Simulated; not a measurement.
Take SiC in the zinc blende structure (space group F-43m, No. 216; a = 4.357 Å) as the base. Axes: x, y, z lie along the cube axes.

Structures relaxed with plane-wave PAW DFT at the PBEsol level (unnamed code 420 eV), no SOC.

Base:

Simulated powder pattern, Mo Kα, λ = 0.71073 Å (kinematic, ideal powder, no thermal factors, no anomalous dispersion; the 10 strongest lines at most, above 2 %, up to 2θ = 40°):

```tsv
2θ (°)	I/Imax (%)	hkl
16.24	100	(111)
18.78	19	(200)
26.68	53	(220)
31.39	42	(311)
32.82	6.0	(222)
38.08	8.2	(400)
```

The change: biaxial strain +3.00 %, plane normal [001], relaxed out of plane (Cartesian); in-plane vectors clamped, the third vector and the atoms free.

**Question.** Predict the new powder pattern.

**Answer.** 
Simulated powder pattern, Mo Kα, λ = 0.71073 Å (kinematic, ideal powder, no thermal factors, no anomalous dispersion; the 10 strongest lines at most, above 2 %, up to 2θ = 40°):

```json
[
 {"2θ (°)": "16.05", "d (Å)": "2.545", "I/Imax (%)": "100", "hkl": "(111)"},
 {"2θ (°)": "18.23", "d (Å)": "2.244", "I/Imax (%)": "13", "hkl": "(200)"},
 {"2θ (°)": "19.20", "d (Å)": "2.130", "I/Imax (%)": "5.7", "hkl": "(020)"},
 {"2θ (°)": "25.89", "d (Å)": "1.587", "I/Imax (%)": "19", "hkl": "(202)"},
 {"2θ (°)": "26.60", "d (Å)": "1.545", "I/Imax (%)": "34", "hkl": "(220)"},
 {"2θ (°)": "30.61", "d (Å)": "1.346", "I/Imax (%)": "29", "hkl": "(311)"},
 {"2θ (°)": "31.82", "d (Å)": "1.296", "I/Imax (%)": "13", "hkl": "(131)"},
 {"2θ (°)": "32.43", "d (Å)": "1.272", "I/Imax (%)": "6.0", "hkl": "(222)"},
 {"2θ (°)": "36.93", "d (Å)": "1.122", "I/Imax (%)": "5.9", "hkl": "(400)"},
 {"2θ (°)": "38.98", "d (Å)": "1.065", "I/Imax (%)": "2.4", "hkl": "(040)"}
]
```

The indices of the new pattern refer to the base's conventional cell with its axes taken in the order x, z, y, so the second index belongs to the strain normal [001] and the other two to the in-plane axes; one index is shown for lines that coincide. The space group is now I-4m2 (No. 119).

Whether these cells are dynamically stable was not tested.
